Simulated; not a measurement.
Take Ge in the diamond structure (space group Fd-3m, No. 227; a = 5.6744 Å) as the base. Axes: x, y, z lie along the cube axes.

Level of theory: plane-wave PAW DFT at the r2SCAN level (unnamed code 500 eV), spin-orbit coupling left out.

A first run, uniaxial strain ε_xx = −0.64 %, gives secant values C11 ≈ 130 GPa and C12 ≈ 45 GPa from its stress. A second run applies uniaxial stress, 2 GPa tension along z.

Problem. What does linear elasticity predict for Young's modulus in the second run, and what does the run give?

Solution. Linear elasticity: (C11 − C12)(C11 + 2 C12)/(C11 + C12) = 110 GPa. The run gives 110 GPa; any difference comes from nonlinear terms at these strains and numerical noise.

Stability under load was not tested beyond the relaxation.
